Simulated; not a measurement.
```yaml
crystal:
  lattice:
    - [1.70131, -6.68462, -4.38227]
    - [-1.60913, 6.84284, -4.60234]
    - [8.16455, 2.16882, 4.37982]
  atoms:
    - { symbol: Ti, position: [0.58311, 0.37632, 0.17556] }
    - { symbol: Ti, position: [0.30285, 0.45881, 0.01412] }
    - { symbol: Ti, position: [0.85234, 0.00435, 0.05090] }
    - { symbol: Ti, position: [0.33030, 0.98473, 0.55411] }
    - { symbol: Ti, position: [0.59391, 0.64112, 0.44938] }
    - { symbol: Ti, position: [0.05677, 0.09678, 0.40107] }
    - { symbol: Ti, position: [0.31743, 0.72187, 0.28805] }
    - { symbol: Ti, position: [0.76699, 0.18466, 0.26253] }
    - { symbol: Ti, position: [0.04058, 0.81204, 0.12612] }
    - { symbol: Ti, position: [0.56495, 0.09030, 0.90706] }
    - { symbol: Ru, position: [0.31627, 0.21901, 0.78501] }
    - { symbol: Ru, position: [0.56606, 0.84993, 0.66711] }
    - { symbol: Ru, position: [0.05766, 0.34035, 0.64234] }
    - { symbol: Ti, position: [0.80471, 0.45473, 0.52755] }
    - { symbol: Ti, position: [0.01748, 0.54104, 0.86871] }
    - { symbol: Ti, position: [0.81413, 0.73118, 0.78511] }
    - { symbol: Ti, position: [0.41653, 0.12440, 0.32882] }
    - { symbol: Ti, position: [0.24157, 0.32775, 0.24270] }
    - { symbol: Ti, position: [0.67781, 0.77361, 0.21128] }
    - { symbol: Ti, position: [0.17555, 0.77709, 0.73114] }
    - { symbol: Ti, position: [0.44125, 0.39010, 0.59976] }
    - { symbol: Ti, position: [0.98003, 0.93441, 0.61309] }
    - { symbol: Ti, position: [0.18706, 0.52816, 0.48071] }
    - { symbol: Ti, position: [0.69463, 0.03823, 0.48417] }
    - { symbol: Ti, position: [0.96885, 0.68780, 0.35558] }
    - { symbol: Ti, position: [0.38612, 0.86415, 0.06370] }
    - { symbol: Ti, position: [0.20139, 0.06063, 0.97064] }
    - { symbol: Ti, position: [0.43724, 0.65972, 0.83006] }
    - { symbol: Ti, position: [0.91784, 0.15343, 0.82533] }
    - { symbol: Ru, position: [0.67819, 0.27057, 0.71292] }
    - { symbol: Ti, position: [0.94692, 0.40403, 0.10048] }
    - { symbol: Ti, position: [0.66350, 0.49871, 0.94490] }
```

Level of theory: PBE (plane waves to 420 eV, PAW). Spin–orbit coupling is left out; the runs are not spin-polarised. Its k-point mesh 5×5×5, Fermi–Dirac width 0.05 eV.

### Question
The cell above is already relaxed at this level. Read its composition off the atom list, and work out its volume per atom and bond lengths from the lattice and positions.

### Answer
A 32-atom cell of (Ru,Ti) started in the hexagonal close-packed structure, site fractions Ru 0.125, Ti 0.875, short-range order 0.00 among nearest neighbours on the starting hexagonal close-packed sites, before relaxation (0 is random, a negative value favours unlike neighbours), space group P1 at the end.
- volume per atom: 16.63 Å³
- Ti–Ti bonds (within 1.22 times the sum of covalent radii): 3.003 Å on average, from 2.649 to 3.769 (172)
- Ru–Ti bonds (within 1.22 times the sum of covalent radii): 2.904 Å on average, from 2.491 to 3.414 (48)
- Ru–Ru bonds (within 1.22 times the sum of covalent radii): 3.076 Å on average, from 2.882 to 3.187 (4)
- check of the structure type: not passed: over a tenth of the atoms count other neighbours than the ideal type within 1.2 times their shortest bond (scaled by covalent radii), so no mixing enthalpy is given
